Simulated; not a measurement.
ZnS under load (space group F-43m), the program with r2SCAN with spin-orbit coupling, rigid bands. Condition of this run: hydrostatic pressure of -2 GPa (compression positive) (the target of the relaxation). Band gap 2.65 eV, N_c = 2.28e18 cm⁻³ and N_v = 5.44e19 cm⁻³ at 300 K, conductivity masses of 0.203 mₑ (electrons) and 0.877 mₑ (holes). Take k_BT = 0.02585 eV.

Question: What thermal injection velocity √(2k_BT/πm) limits a ballistic channel?

Answer: 1.19e7 cm/s for electrons and 5.75e6 cm/s for holes, a ratio of √(m_h/m_e) = 2.08, for dilute carriers.

Question: A film of it is 3 nm thick. Estimate the confinement energies in an infinite well.

Answer: ħ²π²/(2m t²) = 0.376 eV·nm²/(m/mₑ × t²) gives 206 meV for electrons and 47.6 meV for holes, so the gap would widen to about 2.90 eV. Finite barriers and nonparabolic bands lower this, and with several valleys or bands the heaviest mass along the normal sets the lowest level, not this average.

Question: Find the intrinsic carrier density and the intrinsic Fermi level.

Answer: n_i = √(N_c N_v) exp(−E_g/2k_BT) = 1.11e19 × exp(−51.25) = 6.1e-4 cm⁻³. The level lies (k_BT/2) ln(N_v/N_c) = 41 meV from mid-gap (positive towards the conduction band). Each 0.1 eV added to the gap lowers n_i by a factor of 6.9.

Rigid bands with the computed gap; masses take one relaxation time for all states. Geometry: cell and atoms relaxed with PBEsol.
